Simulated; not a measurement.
A set of related cells and their band gap.

Cell A: Si (diamond, Fd-3m), 2 atoms in the cell, k-point mesh 10×10×10 on the run's own vectors.
```
Si
1.0
    0.00000     2.73499     2.73499
    2.73499     0.00000     2.73499
    2.73499     2.73499     0.00000
Si
2
Cartesian
  4.10249   4.10249   4.10249
  2.73499   2.73499   2.73499
```

Cell B: Si (I4₁/amd), 2 atoms in the cell; this is a cell whose start was taken from, or built on, an entry of a structure database, and that this text hasn't matched to a measured one, k-point mesh 14×14×14 on the run's own vectors.
```yaml
crystal:
  lattice:
    - [0.00000, 0.00000, 2.66983]
    - [-2.39845, 2.39845, 1.33492]
    - [-2.39845, -2.39845, 1.33492]
  atoms:
    - { symbol: Si, position: [0.50000, 0.00000, 0.00000] }
    - { symbol: Si, position: [0.75000, 0.50000, 0.50000] }
```

All numbers come from an electronic-structure code, plane waves with PAW, the program's default PAW set, cutoff 500 eV. The structures are at rest with PBE; other levels are single points on them. Neutral cells; Fermi-Dirac smearing of at most 0.05 eV in the solids, energies taken to zero width. The lattices are those relaxed with PBE, so at other levels the solids can be strained. A dispersion term ran beside these levels; it doesn't touch the electrons. Gaps are highest filled to lowest empty Kohn-Sham level on the run's k-point mesh, states of defects and surfaces included; edges off the mesh make the true gap smaller, and under 0.08 eV counts as none; a gap is called direct where the least direct separation is within 0.02 eV of it.

Question: Predict the band gap (eV) of each cell with r2SCAN.

Answer: 
```json
[
 {"cell": "A", "r2SCAN": "0.80 (indirect)"},
 {"cell": "B", "r2SCAN": "none"}
]
```

With r2SCAN the value of A exceeds that of B by 0.8 eV.
